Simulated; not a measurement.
The reference is BN in the zinc blende structure (space group F-43m, No. 216; a = 3.625 Å). Axes: x, y, z lie along the cube axes.

Level of theory: PBE/PAW, without spin-orbit coupling.

For the base:

```
Item                   Value
-------------------  -------
Band gap             4.46 eV
Smallest direct gap  8.79 eV
```

Perturbation: uniaxial strain ε_zz = +3.00 %, all other strain components held at zero, atoms relaxed at fixed cell.

Question: Estimate the effect on the band gap and smallest direct gap.

Answer: The band gap decreases by 0.29 eV to 4.17 eV; the smallest direct gap falls by 0.30 eV to 8.49 eV.

Stability against distortions was not tested.
